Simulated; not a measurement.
The reference is BeSe in the zinc blende structure (space group F-43m, No. 216; a = 5.129 Å).

Levels (PAW): PBEsol (420 eV, spin-orbit coupling left out); HSE06 (420 eV, no spin-orbit coupling).

Its gap is 2.47 eV with PBEsol and 3.45 eV with HSE06.

One thing is altered: a hydrostatic pressure of 7.5 GPa.

With PBEsol the gap becomes 2.28 eV.

Problem. If the HSE06 correction stayed the same, what would the HSE06 gap be, and what does the HSE06 run give?

Solution. A rigid correction of +0.98 eV gives 3.26 eV. The HSE06 run gives 3.25 eV, so the two effects roughly add.

Single points use the geometry relaxed with PBEsol. HSE06 gaps are upper bounds (no full band path). Load acts through the strain it causes; cell and atoms are relaxed under it. No phonon test of stability was made. Competing high-pressure phases were not computed.
